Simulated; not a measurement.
The parent structure is BaTiO3 in the cubic perovskite structure (space group Pm-3m, No. 221; a = 4.019 Å).

Computed with plane-wave PAW DFT at the PBE level (unnamed code 420 eV), no SOC.

Base values:

* **Gap between the host's bands**: 1.78 eV
* **Gap character**: indirect, R → Γ

Modification: 0.454 holes added to each cell, a density of 7.0×10^21 cm⁻³, with a uniform compensating background at fixed cell and a 300 K Fermi–Dirac width.

### Question
How does this affect the Fermi level from band edge?

### Answer
The Fermi level relative to the doped band's edge (positive inside the band; to 0.05 eV) comes out as +0.20 eV.

### Question
How does this affect the gap between the host's bands?

### Answer
The gap between the host's bands rises by 0.18 eV, from 1.78 eV to 1.97 eV.

### Question
What does the calculation give for the gap character after the change?

### Answer
The gap character remains indirect, R → Γ.

Charged cell with a jellium background: band edges are those of the host's band count, energies are not comparable with the neutral cell, and many-body gap narrowing is missing. No symmetry-breaking start was tried, so stability is untested. All final runs are without spin polarisation. Many cubic perovskites are stable only at high temperature; tilts and polar distortions were not tested. This is not the structure that BaTiO3 has at room temperature and ambient pressure.
